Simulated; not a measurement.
Amorphous cells of 7 compositions: the gap between the highest filled and lowest empty level at the zone centre, by PBE and by a single point of r2SCAN on the same geometry (PBE, scalar-relativistic without spin-orbit coupling (plane waves to 420 eV, PAW); r2SCAN at 500 eV). The networks come from melt-quench runs on the CHGNet potential at compositions and starting densities chosen by hand, with anions pushed apart in the CHGNet dynamics, and DFT then relaxed them. The cells are small and were quenched far faster than real films, so single cells scatter. Defect or tail levels can set these gaps. The rows are the first to finish with both values and no moments.

| cell | PBE gap x (eV) | r2SCAN gap y (eV) |
|---|---|---|
| A (Si24O18C12N12H6, 2.25 g/cm3) | 0.33 | 0.39 |
| B (Si18B8C12N26, 2.20 g/cm3) | 0.65 | 0.72 |
| C (Si14B14C14N28, 2.24 g/cm3) | 0.77 | withheld |
| D (Si30N40W, 3.26 g/cm3) | 1.00 | 1.31 |
| E (Si20B10N30, 2.40 g/cm3) | 1.52 | 1.78 |
| F (Si12B24N40, 2.10 g/cm3) | 1.88 | 2.27 |
| G (Si30N44Hf3, 3.59 g/cm3) | 2.12 | 2.47 |

**Question.** Fit a straight line through the 6 full rows and predict the withheld value for C (Si14B14C14N28, 2.24 g/cm3).

**Answer.** Means: x = 1.250, y = 1.490. Slope = Σ(Δx Δy) / Σ(Δx²) = 2.941 / 2.496 = 1.18; the r.m.s. residual is 0.060. Prediction: 1.490 + 1.18 × (0.77 − 1.250) = 0.92. The run gave 0.85, 0.07 below the line.
